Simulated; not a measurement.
Consider these faces of alpha quartz, relaxed from ideal cuts in 1x1 cells: (0001), (10-10), (10-11).

These are PBE (plane waves to 420 eV, PAW) values and carry that method's errors.

Task: Order them by surface energy (lowest first) at the level PBE.

Result: (10-11) (2.05 J/m²), (0001) (2.20 J/m²), (10-10) (2.36 J/m²)
